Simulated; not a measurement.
**Co₂P (space group Pnma, No. 62; non-magnetic)**

```cif
data_Co8P4
_chemical_formula_sum 'Co8 P4'
_space_group_name_H-M_alt 'Pnma'
_space_group_IT_number 62
_space_group_name_Hall '-P 2ac 2n'
_cell_length_a 5.41458
_cell_length_b 3.46991
_cell_length_c 6.52652
_cell_angle_alpha 90.000
_cell_angle_beta 90.000
_cell_angle_gamma 90.000
loop_
_atom_site_label
_atom_site_type_symbol
_atom_site_symmetry_multiplicity
_atom_site_Wyckoff_symbol
_atom_site_fract_x
_atom_site_fract_y
_atom_site_fract_z
_atom_site_occupancy
Co1 Co 4 c 0.03240 0.75000 0.33007 1
Co2 Co 4 c 0.35454 0.25000 0.43509 1
P1 P 4 c 0.25047 0.25000 0.12113 1
```

Method: PBEsol, PAW, cutoff 420 eV, no spin-orbit coupling. k-mesh 7×11×6 (Γ-centred); smearing 0.05 eV (Fermi–Dirac).

| Quantity | Result |
|---|---|
| Volume per atom | 10.22 Å³ |
| Density | 8.06 g/cm³ |
| Band gap | zero |
| Total energy | -3642.635 eV/atom (σ→0; compares only within this code and set-up) |

No phonon test of stability was made. Seeded moments were not kept for the base. All final runs are without spin polarisation.
